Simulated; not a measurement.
**Response to strain in SiS2**

Take SiS2 (space group Ibam, No. 72; a = 5.803 Å, b = 9.892 Å, c = 5.546 Å; made of chains) as the base. Axes: x, y, z lie along a, b, c of the conventional cell.

Strains are applied to the cell and any free atomic positions relax; under biaxial strain the out-of-plane vector relaxes too.

Calculations: unnamed code, r2SCAN, PAW, cutoff 500 eV, scalar-relativistic without spin-orbit coupling.

Notes on the quantities. energy relative to the base: free energy F.

```json
[
 {"biaxial strain, plane normal [001], relaxed out of plane (%)": "0", "energy relative to the base (meV/atom)": "0.0"},
 {"biaxial strain, plane normal [001], relaxed out of plane (%)": "0.47", "energy relative to the base (meV/atom)": "0.0"},
 {"biaxial strain, plane normal [001], relaxed out of plane (%)": "1.08", "energy relative to the base (meV/atom)": "?"},
 {"biaxial strain, plane normal [001], relaxed out of plane (%)": "1.59", "energy relative to the base (meV/atom)": "0.4"},
 {"biaxial strain, plane normal [001], relaxed out of plane (%)": "2.39", "energy relative to the base (meV/atom)": "0.9"},
 {"biaxial strain, plane normal [001], relaxed out of plane (%)": "3.28", "energy relative to the base (meV/atom)": "1.6"},
 {"biaxial strain, plane normal [001], relaxed out of plane (%)": "3.54", "energy relative to the base (meV/atom)": "1.9"}
]
```

Fit ΔE = Aε² + Bε³ (ε in %) to the rows shown and predict the withheld row.

Least squares on the printed values gives A = 0.165 and B = -0.0040 meV/atom (largest residual 0.0 meV/atom); this predicts 0.2 meV/atom, and the run gives 0.2 meV/atom, in agreement.

A biaxial case was relaxed in a doubled cell and then solved in the primitive one. Stability against distortions was not tested. No dispersion term is included, though the crystal is made of layers, chains or molecules, so its spacings can come out too wide.
